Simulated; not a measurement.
Consider HfO₂ (space group P4_2/nmc, No. 137; a = 3.605 Å, c = 5.265 Å). Axes: x, y, z lie along a, b, c of the conventional cell.

Method: Kohn–Sham DFT with the PBE functional, run with PAW and 420 eV plane waves, no spin-orbit coupling, earlier PAW set.

Now apply this change: the cell is stretched by 3.19 % along x with no lateral relaxation; the atoms relax in the strained cell.

Problem. Predict the stress tensor and what it implies for the stiffness.

Solution. Stress of the strained cell less that of the base (GPa, compression positive):
```
 -10.10    0.00    0.00
   0.00   -6.73    0.00
   0.00    0.00   -1.43
```

Then −Δσ_ii/ε with ε = 0.0319 gives secant stiffness values (nonlinear terms included at this strain): C11 ≈ 317 GPa, C12 ≈ 211 GPa and C13 ≈ 45 GPa.

As a check, the harmonic strain energy −½ V₀ Δσ:ε is 11 meV/atom; the computed energy rise is 12 meV/atom.

Whether these cells are dynamically stable was not tested. This is not the structure that HfO2 has at room temperature and ambient pressure.
